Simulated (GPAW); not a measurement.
GPAW is run on ZnAl₂O₄ (Fd-3m, 14 atoms in the cell), and the run fails. The aim is a self-consistent single point with DFT PBE, plane waves, GPAW PAW datasets PBE (gpaw-data 1.0.1).

Cell that was meant: a = 5.7806 Å, b = 5.7806 Å, c = 5.7806 Å, α = 60.00°, β = 60.00°, γ = 60.00°.

Part of the input:

```python
              pbc=True)

calc = GPAW(mode={'name': 'pw', 'ecut': 950},
            functional='PBE',
            kpts=(7, 7, 7),
            occupations={'name': 'methfessel-paxton', 'width': 0.02, 'order': 0},
            nbands=-4,
```

Output (repeated stretches shortened):

```
Traceback (most recent call last):
   [... frames left out ...]
TypeError: Unknown GPAW parameter: functional
```

### Question
From the messages shown, name the fault and mend the input.

### Answer
The fault is a keyword that the program does not know. The program does not know a key of this name. To fix it, use the program's own name for the key. The program stopped before any SCF iteration.

The sound input it was made from differs as follows (other fixes are possible):
```diff
-            functional='PBE',
+            xc='PBE',
```

With that input, the run converged in 22 iterations: free energy E − TS (from the program's reference atoms) -95.1634 eV; top of the valence band (on the code's own zero) 5.02 eV; gap on the k-point mesh 3.85 eV; largest force (vector length) 0.045 eV/Å (DFT PBE, plane waves, GPAW PAW datasets PBE (gpaw-data 1.0.1)).

On the sound input: the starting cell has typed, rounded lattice constants, without a prior relaxation at this level. Its lattice was rescaled by a random factor within 2.5 % of one.
